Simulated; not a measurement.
Starting structure for Ti on the 1x1 (101) surface of tetragonal HfO2 (a metastable polymorph) (cut with top plane O), one in a 2x1 cell, started at the site 'top O'.

Host crystal: tetragonal HfO2, with a band gap (PBE, scalar-relativistic without spin-orbit coupling).

```yaml
crystal:
  lattice:
    - [7.20873, 0.00000, 0.00000]
    - [0.00000, 6.37980, 0.00000]
    - [0.00000, 0.00000, 27.00000]
  atoms:
    - { symbol: O, position: [0.25000, 0.49823, 0.35994] }
    - { symbol: O, position: [0.75000, 0.49823, 0.35994] }
    - { symbol: O, position: [0.00000, 0.06249, 0.36635] }
    - { symbol: O, position: [0.50000, 0.06249, 0.36635] }
    - { symbol: Hf, position: [0.00000, 0.67743, 0.39515] }
    - { symbol: Hf, position: [0.50000, 0.67743, 0.39515] }
    - { symbol: Hf, position: [0.25000, 0.20103, 0.38953] }
    - { symbol: Hf, position: [0.75000, 0.20103, 0.38953] }
    - { symbol: O, position: [0.25000, 0.82681, 0.41413] }
    - { symbol: O, position: [0.75000, 0.82681, 0.41413] }
    - { symbol: O, position: [0.00000, 0.39012, 0.42622] }
    - { symbol: O, position: [0.50000, 0.39012, 0.42622] }
    - { symbol: O, position: [0.25000, 0.16626, 0.46739] }
    - { symbol: O, position: [0.75000, 0.16626, 0.46739] }
    - { symbol: O, position: [0.00000, 0.72762, 0.47620] }
    - { symbol: O, position: [0.50000, 0.72762, 0.47620] }
    - { symbol: Hf, position: [0.00000, 0.35300, 0.50309] }
    - { symbol: Hf, position: [0.50000, 0.35300, 0.50309] }
    - { symbol: Hf, position: [0.25000, 0.87026, 0.49690] }
    - { symbol: Hf, position: [0.75000, 0.87026, 0.49690] }
    - { symbol: O, position: [0.25000, 0.49563, 0.52380] }
    - { symbol: O, position: [0.75000, 0.49563, 0.52380] }
    - { symbol: O, position: [0.00000, 0.05699, 0.53261] }
    - { symbol: O, position: [0.50000, 0.05699, 0.53261] }
    - { symbol: O, position: [0.25000, 0.83313, 0.57378] }
    - { symbol: O, position: [0.75000, 0.83313, 0.57378] }
    - { symbol: O, position: [0.00000, 0.39644, 0.58587] }
    - { symbol: O, position: [0.50000, 0.39644, 0.58587] }
    - { symbol: Hf, position: [0.00000, 0.02223, 0.61047] }
    - { symbol: Hf, position: [0.50000, 0.02223, 0.61047] }
    - { symbol: Hf, position: [0.25000, 0.54583, 0.60485] }
    - { symbol: Hf, position: [0.75000, 0.54583, 0.60485] }
    - { symbol: O, position: [0.25000, 0.16076, 0.63365] }
    - { symbol: O, position: [0.75000, 0.16076, 0.63365] }
    - { symbol: O, position: [0.00000, 0.72503, 0.64006] }
    - { symbol: O, position: [0.50000, 0.72503, 0.64006] }
    - { symbol: Ti, position: [0.50000, 0.72503, 0.72599] }
```

The numbers are results of PBE (plane waves to 420 eV, PAW), not measurements.

Set-up: 37 atoms, 7.6 Å thick at the start under the adsorbate (thin: gaps and levels are the slab's own); mesh 3x3x1; 0.01 eV smearing; dipole correction on; 16 atoms held, the rest relaxed; symmetry of the start imposed; spin-polarised, no spin-orbit, no U, no dispersion correction. Held atoms (counted from 1): 1, 2, 3, 4, 5, 6, 7, 8, 9, 10, 11, 12, 13, 14, 15, 16.

Task: Which atoms move most when this structure relaxes, how far, and what energy is gained?

Result: the energy falls by 1.73 eV; the adsorbate broke or entered a bond of the host. The run ends with a moment of 2.0 μB a cell. At the end it is bonded to 3 Hf + O. In PBE it is, or lies within 0.03 eV of, the lowest of the starts that converged. Moves over a fifth of the largest (Å, atoms counted from 1):

```
atom    Δx     Δy     Δz
----  ----  -----  -----
O36   0.00   1.19   0.98
Ti37  0.00  -0.47  -0.81
```

Path of the relaxation:

```json
[
 {"step": "1", "E − E_final (eV)": "1.731", "largest force component (eV/Å)": "1.906"},
 {"step": "3", "E − E_final (eV)": "0.935", "largest force component (eV/Å)": "2.098"},
 {"step": "5", "E − E_final (eV)": "0.543", "largest force component (eV/Å)": "0.909"},
 {"step": "7", "E − E_final (eV)": "0.251", "largest force component (eV/Å)": "0.512"},
 {"step": "9", "E − E_final (eV)": "0.189", "largest force component (eV/Å)": "0.922"},
 {"step": "11", "E − E_final (eV)": "0.057", "largest force component (eV/Å)": "0.181"},
 {"step": "14", "E − E_final (eV)": "0.002", "largest force component (eV/Å)": "0.075"},
 {"step": "16", "E − E_final (eV)": "0.000", "largest force component (eV/Å)": "0.020"}
]
```
